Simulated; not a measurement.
## How far PBE and r2SCAN part for HfO2, O → C

The parent structure is HfO$_{2}$ (space group Pca2_1, No. 29; a = 5.294 Å, b = 5.069 Å, c = 5.101 Å).

(Cell as relaxed with PBE.)

Levels (PAW): PBE (420 eV, no spin-orbit coupling); r2SCAN (500 eV, without spin-orbit coupling).

Each level relaxes its own structure.

```json
[
 {"base": "volume per atom", "PBE": "11.41 Å³", "r2SCAN": "11.13 Å³"},
 {"base": "band gap", "PBE": "4.39 eV", "r2SCAN": "4.97 eV"}
]
```

One thing is altered: every O is replaced by C, then cell and atoms are relaxed.

```tsv
quantity	PBE	r2SCAN
band gap	zero	?
volume per atom	11.77 Å³	?
```

Task: Given the PBE results, estimate those of r2SCAN.

Result: 
- band gap, r2SCAN: zero
- volume per atom, r2SCAN: 11.66 Å³

PBE's volume per atom lies 0.11 Å³ above r2SCAN's (1.0 %); the two agree on the band gap. Neither level is exact; r2SCAN is the comparison here, not a measurement.

Spin-orbit coupling, missing from the scalar runs, can matter with Hf. No phonon test of stability was made. As relaxed here, HfC2 is a hypothetical phase, not in the database extracts checked. All final runs are without spin polarisation. HfC2 (to Cmcm) changed shape or symmetry markedly on relaxing and may have left the parent's structure type. This is not the structure that HfO2 has at room temperature and ambient pressure.
